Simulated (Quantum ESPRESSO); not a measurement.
Quantum ESPRESSO run on CoO (Fm-3m, 4 atoms in the cell): self-consistent single point.

Method: PBEsol+U, PSlibrary PAW (PBE) pseudopotentials (plane waves; Quantum ESPRESSO 7.5).

```
CoO
1.0
    4.17054     2.08527     2.08527
    2.08527     4.17054     2.08527
    2.08527     2.08527     4.17054
Co O
2 2
Direct
  0.00000   0.00000   0.00000
  0.50000   0.50000   0.50000
  0.25000   0.25000   0.25000
  0.75000   0.75000   0.75000
```
Moments meant for the start (each program seeds them in its own way; μB, in the order of the atoms Co Co O O): 3.0 -3.0 0.0 0.0.

Reference input (self-consistent single point, DFT, PBEsol+U, plane waves, PSlibrary PAW (PBE) pseudopotentials): ecutwfc = 55 Ry; ecutrho = 330 Ry; occupations = smearing; smearing = gauss; degauss = 0.000734986 Ry; nspin = 2; input_dft = pbesol; K_POINTS = automatic 7 7 7 0 0 0; HUBBARD = atomic; U Co1-3d 3.32; U Co2-3d 3.32 eV; conv_thr = 1e-10 Ry; mixing_beta = 0.5. This run's input differs from it in these lines:

```diff
@@ -42,4 +42,4 @@
 HUBBARD {atomic}
-U Co1-3d 3.32
-U Co2-3d 3.32
+U Co1-3d 5
+U Co2-3d 5
```

The program printed (abridged):

```
     Self-consistent Calculation

     iteration #  1     ecut=    55.00 Ry     beta= 0.50

     =================== HUBBARD OCCUPATIONS ===================
     ------------------------ ATOM    1 ------------------------
     Tr[ns(  1)] (up, down, total) =   4.97699  2.52185  7.49883
     Atomic magnetic moment for atom   1 =   2.45514
     SPIN  1
     eigenvalues:
       0.991  0.991  0.998  0.998  0.998
     SPIN  2
     eigenvalues:
       0.227  0.227  0.685  0.685  0.698
     ------------------------ ATOM    2 ------------------------
     Tr[ns(  2)] (up, down, total) =   2.50892  4.97702  7.48594
   [... lines left out ...]

     iteration # 30     ecut=    55.00 Ry     beta= 0.50

     total energy              =    -401.10104805 Ry
     estimated scf accuracy    <          1.3E-10 Ry

     total magnetization       =     0.00 Bohr mag/cell
     absolute magnetization    =     5.30 Bohr mag/cell

     iteration # 31     ecut=    55.00 Ry     beta= 0.50

     Magnetic moment per site  (integrated on atomic sphere of radius R)
     atom   1 (R=0.168)  charge=  6.6183  magn=  2.4746
     atom   2 (R=0.168)  charge=  6.6183  magn= -2.4746
     atom   3 (R=0.168)  charge=  5.7022  magn= -0.0000
     atom   4 (R=0.168)  charge=  5.7022  magn= -0.0000
     End of self-consistent calculation

     =================== HUBBARD OCCUPATIONS ===================
     ------------------------ ATOM    1 ------------------------
     Tr[ns(  1)] (up, down, total) =   4.97410  2.61696  7.59105
     Atomic magnetic moment for atom   1 =   2.35714
     SPIN  1
     eigenvalues:
       0.991  0.991  0.997  0.998  0.998
     SPIN  2
     eigenvalues:
       0.209  0.209  0.715  0.715  0.770
     ------------------------ ATOM    2 ------------------------
     Tr[ns(  2)] (up, down, total) =   2.61695  4.97410  7.59105
     Atomic magnetic moment for atom   2 =  -2.35714
     SPIN  1
     eigenvalues:
       0.209  0.209  0.715  0.715  0.770
     SPIN  2
     eigenvalues:
       0.991  0.991  0.997  0.998  0.998

     Number of occupied Hubbard levels =   15.1821

   [... lines left out ...]
     the Fermi energy is    11.3492 ev
!    total energy              =    -401.10104805 Ry
     total magnetization       =    -0.00 Bohr mag/cell
     absolute magnetization    =     5.30 Bohr mag/cell
     Total force =     0.000001     Total SCF correction =     0.000000
   [... lines left out ...]
     SCF correction compared to forces is large: reduce conv_thr to get better values

          total   stress  (Ry/bohr**3)                   (kbar)     P=       51.73
   0.00035166   0.00037692   0.00037692           51.73       55.45       55.45
   0.00037692   0.00035166   0.00037692           55.45       51.73       55.45
   0.00037692   0.00037692   0.00035166           55.45       55.45       51.73

   JOB DONE.
```

The run converged in 31 iterations. Against the reference run the pressure goes from 2.21 to 5.17 GPa. The off-diagonal (shear) stresses in the printout shouldn't be relied on: they have a known fault in this code with PAW files.

The starting cell has typed, rounded lattice constants, without a prior relaxation at this level. Its lattice was rescaled by a random factor within 2.5 % of one. The magnetic order is the one reached from the typed start; others were not searched systematically. The minority-spin t2g electrons of Co stay spread over all three orbitals (occupations 0.715, 0.715 and 0.770), with the symmetry of the cell kept. An orbitally ordered, insulating state, as expected for CoO, was not sought and may well lie lower; the pressure at U = 5 eV belongs to the state shown. With a pressure of about 5 GPa the cell is away from its equilibrium volume at this level.

Cost on one core of a shared machine: roughly 3 min.
